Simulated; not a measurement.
TiO2 (P4_2/mnm), PBEsol, rigid bands: N_v = 1.02e20 cm⁻³ at 300 K and a hole conductivity mass of 1.97 mₑ along x (a = (4.59, 0.00, 0.00) Å; b = (0.00, 4.59, 0.00) Å; c = (0.00, 0.00, 2.94) Å).

Problem. For 1e16 holes per cm³ at 300 K, place the Fermi level, estimate the Seebeck coefficient of a parabolic band with constant τ, and give mobility and conductivity for τ = 5 fs.

Solution. The level lies k_BT ln(N_v/p) = 0.239 eV above the valence-band maximum. S ≈ +(k_B/e)[ln(N_v/p) + 5/2] = 1011 μV/K, against 1007 μV/K from the full bands (mean over directions). μ = eτ/m = 4.46 cm²/(V·s) and σ = peμ = 0.00715 S/cm. τ is assumed, not computed.

Band transport and this doping are assumed; polarons and phonon drag are left out. Spin-orbit coupling is left out; where it splits the top of the valence band, N_v and the p-type Seebeck coefficient come out somewhat high without it.
